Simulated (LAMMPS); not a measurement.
Size series of Ge (diamond structure), shape wire: energies at 0 K of the shapes as cut and relaxed, without annealing. The wires are periodic along their axis and 12, 20 and 30 Å thick, in the order of the rows; the atoms are counted per periodic cell.

Level of theory: classical MD, pair style tersoff, file SiCGe.tersoff (SiCGe.tersoff-Si(D)-Ge), run in LAMMPS.

```json
[
 {"atoms": "125", "energy above bulk": "0.741 eV/atom"},
 {"atoms": "365", "energy above bulk": "0.458 eV/atom"},
 {"atoms": "885", "energy above bulk": "0.315 eV/atom"}
]
```

Caution (row 125): the potential energy dips on heating as the wire rearranges, so no melting point is read from it.
